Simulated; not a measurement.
Start from an 8-atom supercell of Ag in the fcc (Cu type) structure (space group Fm-3m, No. 225; a = 4.149 Å) at its relaxed geometry.

All numbers come from Kohn–Sham DFT with the PBE functional, run with PAW and 420 eV plane waves, without spin-orbit coupling, earlier PAW set.

One neutral defect a cell, atoms relaxed at fixed cell.

One change was made to it. Results:

```csv
quantity,base,after
largest displacement of a host atom from its site in the perfect cell,–,0.13 Å
pressure,0.0 GPa,11.5 GPa
```

### Question
Name the change that was made.
A. Co on a Ag site
B. Li interstitial (started 2.07 Å from the nearest host atom)
C. Ag vacancy, symmetric start

### Answer
B, Li interstitial (started 2.07 Å from the nearest host atom). For comparison, the largest displacement of a host atom from its site in the perfect cell in the other runs: Co on a Ag site gives 0.00 Å; Ag vacancy, symmetric start gives 0.00 Å. These zeros come from the small cell: with one site substituted or emptied, every host site is still an inversion centre, so the forces on it cancel. In a larger cell the neighbours would relax.

The cell is small, so the values are those of an ordered compound at a high defect concentration; dilute-limit values will differ. Defects with a symmetric start kept the site's symmetry and may sit on a saddle; the others started slightly shaken.
